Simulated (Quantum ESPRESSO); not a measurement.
# A self-consistent single point of LaMg₆Mo (Amm2, 8 atoms in the cell) with Quantum ESPRESSO

Level of theory: LDA (PZ), GBRV 1.5 ultrasoft (LDA) pseudopotentials (plane waves; Quantum ESPRESSO).

The input file:

```fortran
&control
   calculation = 'scf',
   prefix = 'scf',
   outdir = './out',
   pseudo_dir = './',
   tprnfor = .true.,
   tstress = .true.,
/
&system
   ibrav = 0,
   nat = 8,
   ntyp = 3,
   ecutwfc = 40,
   ecutrho = 320,
   occupations = 'smearing',
   smearing = 'gauss',
   degauss = 0.0036749,
/
&electrons
   conv_thr = 1.0e-11,
   mixing_beta = 0.7,
/
ATOMIC_SPECIES
La   138.9055  la_lda_v1.uspp.F.UPF
Mg    24.3050  mg_lda_v1.4.uspp.F.UPF
Mo    95.9500  mo_lda_v1.uspp.F.UPF
ATOMIC_POSITIONS crystal
La    0.0000000000    0.8009600000    0.8009600000
Mg    0.0000000000    0.3314700000    0.8134700000
Mg    0.0000000000    0.8134700000    0.3314700000
Mg    0.0000000000    0.3352300000    0.3352300000
Mg    0.5000000000    0.1899100000    0.6660700000
Mg    0.5000000000    0.6660700000    0.1899100000
Mg    0.5000000000    0.1715200000    0.1715200000
Mo    0.5000000000    0.6913500000    0.6913500000
K_POINTS automatic
4 3 3  0 0 0
CELL_PARAMETERS angstrom
   4.9891390000     0.0000000000     0.0000000000
   0.0000000000     3.2450550000     5.7849340000
   0.0000000000    -3.2450550000     5.7849340000
```

Log, with long lists cut:

```
     Message from routine setup:
     using ibrav=0 with symmetry is DISCOURAGED, use correct ibrav instead
     G-vector sticks info
     --------------------
     sticks:   dense  smooth     PW     G-vecs:    dense   smooth      PW
     Sum        3003    1503    431               122181    43161    6719

     bravais-lattice index     =            0
     lattice parameter (alat)  =       9.4281  a.u.
     unit-cell volume          =    1264.0745 (a.u.)^3
     number of atoms/cell      =            8
     number of atomic types    =            3
     number of electrons       =        85.00
     number of Kohn-Sham states=           52
     kinetic-energy cutoff     =      40.0000  Ry
     charge density cutoff     =     320.0000  Ry
     scf convergence threshold =      1.0E-11
     mixing beta               =       0.7000
     number of iterations used =            8  plain     mixing
     Exchange-correlation= SLA  PZ   NOGX NOGC
                           (   1   1   0   0   0   0   0)

     crystal axes: (cart. coord. in units of alat)
               a(1) = (   1.000000   0.000000   0.000000 )
               a(2) = (   0.000000   0.650424   1.159505 )
               a(3) = (   0.000000  -0.650424   1.159505 )

     reciprocal axes: (cart. coord. in units 2 pi/alat)
               b(1) = (  1.000000  0.000000 -0.000000 )
               b(2) = ( -0.000000  0.768729  0.431218 )
               b(3) = (  0.000000 -0.768729  0.431218 )

     ./la_lda_v1.uspp.F.UPF
     Pseudo is Ultrasoft + core correction, Zval = 11.0
     Using radial grid of  995 points,  8 beta functions with:
     Q(r) pseudized with  8 coefficients,  rinner =    1.700   1.700   1.700
                                                       1.700   1.700   1.700
                                                       1.700

     ./mg_lda_v1.4.uspp.F.UPF
     Pseudo is Ultrasoft, Zval = 10.0
     Using radial grid of  821 points,  7 beta functions with:
     Q(r) pseudized with  8 coefficients,  rinner =    1.200   1.200   1.200
                                                       1.200   1.200

     ./mo_lda_v1.uspp.F.UPF
     Pseudo is Ultrasoft + core correction, Zval = 14.0
     Using radial grid of  889 points,  6 beta functions with:
     Q(r) pseudized with  6 coefficients,  rinner =    1.000   1.000   1.000
                                                       1.000   1.000

     atomic species   valence    mass     pseudopotential
     La               11.00   138.90550     La( 1.00)
     Mg               10.00    24.30500     Mg( 1.00)
     Mo               14.00    95.95000     Mo( 1.00)

      4 Sym. Ops. (no inversion) found

   Cartesian axes

     site n.     atom                  positions (alat units)
         1        La     tau(   1) = (   0.0000000   0.0000000   1.8574350  )
         2        Mg     tau(   2) = (   0.0000000  -0.3135043   1.3275642  )
         3        Mg     tau(   3) = (   0.0000000   0.3135043   1.3275642  )
         4        Mg     tau(   4) = (   0.0000000   0.0000000   0.7774020  )
         5        Mg     tau(   5) = (   0.5000000  -0.3097058   0.9925135  )
         6        Mg     tau(   6) = (   0.5000000   0.3097058   0.9925135  )
         7        Mg     tau(   7) = (   0.5000000   0.0000000   0.3977568  )
         8        Mo     tau(   8) = (   0.5000000   0.0000000   1.6032482  )

     number of k points=    12  Gaussian smearing, width (Ry)=  0.0037
                       cart. coord. in units 2pi/alat
        k(    1) = (   0.0000000   0.0000000   0.0000000), wk =   0.0555556
        k(    2) = (   0.0000000  -0.2562432   0.1437394), wk =   0.2222222
        k(    3) = (   0.0000000   0.0000000   0.2874789), wk =   0.1111111
   [... 9 lines left out ...]

     Dense  grid:   122181 G-vectors     FFT dimensions: (  54,  72,  72)

     Smooth grid:    43161 G-vectors     FFT dimensions: (  40,  54,  54)

     Initial potential from superposition of free atoms

     starting charge      83.1693, renormalised to      85.0000

     negative rho (up, down):  8.528E-02 0.000E+00

     Self-consistent Calculation

     iteration #  1     ecut=    40.00 Ry     beta= 0.70
     Davidson diagonalization with overlap
     ethr =  1.00E-02,  avg # of iterations =  3.0

     negative rho (up, down):  3.044E-02 0.000E+00

     total energy              =    -990.78038683 Ry
     estimated scf accuracy    <       1.86193448 Ry

     iteration #  2     ecut=    40.00 Ry     beta= 0.70
     Davidson diagonalization with overlap
     ethr =  2.19E-03,  avg # of iterations =  6.4

     negative rho (up, down):  3.635E-02 0.000E+00

     total energy              =    -990.24055294 Ry
     estimated scf accuracy    <      14.39930625 Ry

     iteration #  3     ecut=    40.00 Ry     beta= 0.70
     Davidson diagonalization with overlap
     ethr =  2.19E-03,  avg # of iterations =  5.1

     negative rho (up, down):  4.305E-02 0.000E+00

     total energy              =    -991.39529114 Ry
     estimated scf accuracy    <       4.31307381 Ry

   [... 11 blocks of this kind left out ...]

     iteration # 15     ecut=    40.00 Ry     beta= 0.70
     Davidson diagonalization with overlap
     ethr =  4.33E-13,  avg # of iterations =  3.5

     negative rho (up, down):  5.150E-02 0.000E+00

     total energy              =    -991.92662821 Ry
     estimated scf accuracy    <          9.7E-11 Ry

     iteration # 16     ecut=    40.00 Ry     beta= 0.70
     Davidson diagonalization with overlap
     ethr =  1.14E-13,  avg # of iterations =  2.4

     negative rho (up, down):  5.150E-02 0.000E+00

     End of self-consistent calculation

          k = 0.0000 0.0000 0.0000 (  5417 PWs)   bands (ev):

   -67.7399 -67.6540 -67.5624 -67.5614 -67.4416 -67.4406 -52.7416 -35.1928
   -35.1924 -35.1291 -35.0961 -35.0908 -35.0883 -35.0215 -35.0087 -35.0082
   -35.0080 -34.9714 -34.9672 -34.8970 -34.8868 -34.8850 -34.8785 -34.8591
   -34.8578 -26.9452 -26.9175 -26.8346 -24.5425  -8.4321  -8.3918  -8.3157
     1.2524   4.8528   4.8964   5.0295   5.5550   6.2768   6.5518   6.5784
     6.7970   7.1928   7.7710   7.9138   8.1018   8.6452   8.7201   9.1365
     9.9411   9.9500  10.1455  10.3148

          k = 0.0000-0.2562 0.1437 (  5405 PWs)   bands (ev):

   -67.7399 -67.6540 -67.5623 -67.5615 -67.4414 -67.4408 -52.7416 -35.1928
   -35.1923 -35.1291 -35.0961 -35.0908 -35.0883 -35.0193 -35.0102 -35.0086
   -35.0083 -34.9708 -34.9681 -34.8944 -34.8881 -34.8844 -34.8806 -34.8589
   -34.8580 -26.9453 -26.9175 -26.8347 -24.5422  -8.4356  -8.3917  -8.3235
     1.8317   3.3095   4.8280   5.0070   5.9320   5.9899   6.5431   6.9353
     7.0981   7.6179   7.9481   8.0746   8.3187   8.3722   9.2662   9.3092
     9.4328   9.8219  10.2870  10.3025

   [... 10 blocks of this kind left out ...]

     the Fermi energy is     7.5725 ev

!    total energy              =    -991.92662821 Ry
     estimated scf accuracy    <          1.4E-12 Ry
     smearing contrib. (-TS)   =      -0.00089034 Ry
     internal energy E=F+TS    =    -991.92573787 Ry

     The total energy is F=E-TS. E is the sum of the following terms:
     one-electron contribution =    -679.38989665 Ry
     hartree contribution      =     336.06010648 Ry
     xc contribution           =    -166.52401768 Ry
     ewald contribution        =    -482.07193002 Ry

     convergence has been achieved in  16 iterations

     negative rho (up, down):  5.150E-02 0.000E+00

     Forces acting on atoms (cartesian axes, Ry/au):

     atom    1 type  1   force =     0.00000000    0.00000000   -0.00613149
     atom    2 type  2   force =     0.00000000    0.00296906   -0.00010133
     atom    3 type  2   force =     0.00000000   -0.00296906   -0.00010133
     atom    4 type  2   force =     0.00000000    0.00000000    0.00152877
     atom    5 type  2   force =     0.00000000   -0.00559752   -0.00011710
     atom    6 type  2   force =     0.00000000    0.00559752   -0.00011710
     atom    7 type  2   force =     0.00000000    0.00000000    0.00214451
     atom    8 type  3   force =     0.00000000    0.00000000    0.00289507

     Total force =     0.011544     Total SCF correction =     0.000005

     negative rho (up, down):  5.150E-02 0.000E+00
          total   stress  (Ry/bohr**3)                   (kbar)     P=      -39.60
  -0.00032189   0.00000000   0.00000000          -47.35        0.00        0.00
   0.00000000  -0.00025967   0.00000000            0.00      -38.20        0.00
   0.00000000   0.00000000  -0.00022609            0.00        0.00      -33.26

   JOB DONE.
```

The run converged in 16 iterations.

The starting cell comes from a database of computed structures (which also holds hypothetical and non-ambient phases and stackings), without a prior relaxation at this level. Its lattice was rescaled by a random factor within 2.5 % of one. Spin polarisation is off. With a pressure of about -4 GPa the cell is away from its equilibrium volume at this level.

Cost on one core of a shared machine: roughly 4 min.
